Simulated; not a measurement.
Step 4 of a relaxation of a melt-quenched model of amorphous Si24O49Mn. It is a model cell: composition and starting density were chosen by hand, and all elements were melted together.

```yaml
crystal:
  lattice:
    - [10.64830, -0.08162, 0.02679]
    - [-0.08162, 10.16842, 0.11078]
    - [0.02679, 0.11078, 10.28669]
  atoms:
    - { symbol: Si, position: [0.94416, 0.93922, 0.84129] }
    - { symbol: Si, position: [0.58184, 0.18835, 0.14413] }
    - { symbol: Si, position: [0.50033, 0.23633, 0.84761] }
    - { symbol: Si, position: [0.74309, 0.30727, 0.67149] }
    - { symbol: Si, position: [0.92931, 0.65795, 0.89433] }
    - { symbol: Si, position: [0.30307, 0.78126, 0.56899] }
    - { symbol: Si, position: [0.27742, 0.44100, 0.87362] }
    - { symbol: Si, position: [0.40791, 0.15284, 0.37586] }
    - { symbol: Si, position: [0.99632, 0.17446, 0.68192] }
    - { symbol: Si, position: [0.73216, 0.88588, 0.62250] }
    - { symbol: Si, position: [0.21701, 0.95764, 0.36529] }
    - { symbol: Si, position: [0.47376, 0.01560, 0.64399] }
    - { symbol: Si, position: [0.04628, 0.78168, 0.21721] }
    - { symbol: Si, position: [0.21515, 0.57395, 0.61096] }
    - { symbol: Si, position: [0.97016, 0.28543, 0.29294] }
    - { symbol: Si, position: [0.07892, 0.42588, 0.05639] }
    - { symbol: Si, position: [0.81487, 0.11232, 0.46885] }
    - { symbol: Si, position: [0.00317, 0.54859, 0.42405] }
    - { symbol: Si, position: [0.17652, 0.20235, 0.48641] }
    - { symbol: Si, position: [0.80099, 0.60083, 0.62930] }
    - { symbol: Si, position: [0.66107, 0.46488, 0.17072] }
    - { symbol: Si, position: [0.52675, 0.63808, 0.17000] }
    - { symbol: Si, position: [0.25196, 0.62867, 0.09557] }
    - { symbol: Si, position: [0.77950, 0.70320, 0.12634] }
    - { symbol: O, position: [0.15077, 0.74920, 0.10403] }
    - { symbol: O, position: [0.88247, 0.59340, 0.76164] }
    - { symbol: O, position: [0.70869, 0.72690, 0.61234] }
    - { symbol: O, position: [0.88398, 0.99589, 0.96971] }
    - { symbol: O, position: [0.01077, 0.79470, 0.86804] }
    - { symbol: O, position: [0.84453, 0.91142, 0.72332] }
    - { symbol: O, position: [0.51513, 0.19107, 0.99995] }
    - { symbol: O, position: [0.37363, 0.89165, 0.65234] }
    - { symbol: O, position: [0.12304, 0.25133, 0.62590] }
    - { symbol: O, position: [0.09272, 0.92064, 0.27921] }
    - { symbol: O, position: [0.29791, 0.58072, 0.95131] }
    - { symbol: O, position: [0.88479, 0.27396, 0.72958] }
    - { symbol: O, position: [0.63717, 0.27594, 0.78327] }
    - { symbol: O, position: [0.17947, 0.03966, 0.49449] }
    - { symbol: O, position: [0.57434, 0.53768, 0.05297] }
    - { symbol: O, position: [0.65034, 0.05387, 0.17672] }
    - { symbol: O, position: [0.48088, 0.07341, 0.49359] }
    - { symbol: O, position: [0.89476, 0.80124, 0.18170] }
    - { symbol: O, position: [0.72279, 0.21668, 0.54093] }
    - { symbol: O, position: [0.49105, 0.22884, 0.26552] }
    - { symbol: O, position: [0.31917, 0.25620, 0.45511] }
    - { symbol: O, position: [0.35831, 0.62787, 0.56691] }
    - { symbol: O, position: [0.93241, 0.41722, 0.36912] }
    - { symbol: O, position: [0.04720, 0.65810, 0.31765] }
    - { symbol: O, position: [0.80094, 0.70052, 0.97096] }
    - { symbol: O, position: [0.03791, 0.05805, 0.78291] }
    - { symbol: O, position: [0.38094, 0.67941, 0.16879] }
    - { symbol: O, position: [0.17741, 0.49796, 0.15781] }
    - { symbol: O, position: [0.56893, 0.52795, 0.28527] }
    - { symbol: O, position: [0.63833, 0.75642, 0.16659] }
    - { symbol: O, position: [0.90170, 0.62069, 0.51237] }
    - { symbol: O, position: [0.32085, 0.05052, 0.28919] }
    - { symbol: O, position: [0.75964, 0.96095, 0.47818] }
    - { symbol: O, position: [0.28510, 0.82464, 0.41647] }
    - { symbol: O, position: [0.94460, 0.10899, 0.54879] }
    - { symbol: O, position: [0.16694, 0.72795, 0.63335] }
    - { symbol: O, position: [0.10141, 0.23750, 0.35253] }
    - { symbol: O, position: [0.72716, 0.45997, 0.62382] }
    - { symbol: O, position: [0.00118, 0.54293, 0.97925] }
    - { symbol: O, position: [0.43889, 0.12226, 0.75459] }
    - { symbol: O, position: [0.16937, 0.35153, 0.95296] }
    - { symbol: O, position: [0.40478, 0.36121, 0.84739] }
    - { symbol: O, position: [0.98871, 0.31932, 0.13705] }
    - { symbol: O, position: [0.68687, 0.31328, 0.14556] }
    - { symbol: O, position: [0.21350, 0.47968, 0.73674] }
    - { symbol: O, position: [0.86062, 0.16632, 0.31944] }
    - { symbol: O, position: [0.79475, 0.55053, 0.18117] }
    - { symbol: O, position: [0.60863, 0.95412, 0.68193] }
    - { symbol: O, position: [0.12940, 0.50301, 0.50123] }
    - { symbol: Mn, position: [0.81752, 0.01842, 0.13651] }
```

Method: PBE, scalar-relativistic without spin-orbit coupling (plane waves to 420 eV, PAW). Sampling: the zone centre alone; Fermi-Dirac width 0.01 eV; collinear spin, started from moments on atoms; no Hubbard U, moments started parallel, and no other order was tried (at the end a net moment of 5.0 μB).

Q: List the forces that the calculation returns.

A: 
```csv
atom,Fx,Fy,Fz
Si1,-0.11,0.14,0.22
Si2,0.41,-0.11,-0.28
Si3,-0.15,0.08,-0.04
Si4,-0.04,-0.07,0.03
Si5,0.07,0.15,0.05
Si6,-0.03,-0.18,-0.05
Si7,-0.04,-0.09,0.02
Si8,-0.08,-0.03,0.15
Si9,0.10,-0.10,0.10
Si10,-0.09,0.02,0.05
Si11,0.02,0.01,0.08
Si12,0.10,-0.14,-0.03
Si13,0.21,-0.24,0.21
Si14,-0.05,0.07,0.05
Si15,-0.04,0.02,-0.08
Si16,-0.19,-0.03,0.01
Si17,0.05,0.04,0.04
Si18,0.01,-0.05,0.11
Si19,0.09,-0.06,0.01
Si20,0.04,-0.01,-0.01
Si21,0.24,0.00,-0.23
Si22,-0.06,0.08,0.01
Si23,0.16,-0.04,-0.05
Si24,0.00,-0.10,0.12
O25,-0.03,0.03,-0.02
O26,0.05,0.00,-0.03
O27,-0.06,0.06,0.02
O28,-0.05,0.00,0.17
O29,-0.01,-0.19,0.08
O30,-0.08,0.01,-0.10
O31,0.02,-0.07,0.03
O32,0.04,0.14,0.07
O33,-0.02,0.00,0.01
O34,-0.05,-0.01,-0.03
O35,-0.03,0.10,0.10
O36,-0.07,0.02,0.02
O37,0.08,0.03,-0.03
O38,0.00,0.05,-0.03
O39,0.03,-0.06,0.04
O40,-0.42,0.14,0.03
O41,0.01,0.01,-0.07
O42,-0.02,0.01,-0.01
O43,0.01,0.01,-0.01
O44,-0.14,0.07,0.15
O45,0.06,0.00,-0.03
O46,-0.01,0.05,-0.02
O47,0.00,0.07,0.07
O48,0.05,0.18,-0.23
O49,0.01,0.03,-0.13
O50,-0.01,0.14,-0.11
O51,-0.07,-0.01,0.02
O52,0.03,0.05,0.02
O53,-0.11,0.05,0.10
O54,-0.03,0.02,-0.03
O55,-0.04,-0.03,-0.08
O56,0.02,0.00,-0.05
O57,0.01,-0.02,-0.01
O58,0.01,0.04,-0.02
O59,-0.09,-0.04,-0.07
O60,0.03,-0.02,-0.05
O61,-0.02,-0.02,-0.04
O62,-0.01,-0.02,-0.01
O63,0.07,-0.09,0.07
O64,0.01,0.05,0.06
O65,0.08,0.02,-0.07
O66,0.06,-0.04,0.04
O67,0.04,0.01,0.03
O68,-0.10,-0.08,0.06
O69,0.01,-0.02,-0.06
O70,-0.03,0.03,0.02
O71,-0.08,0.07,-0.05
O72,-0.02,0.00,-0.01
O73,-0.05,-0.03,-0.02
Mn74,0.30,-0.07,-0.28
```
(forces in eV/Å)
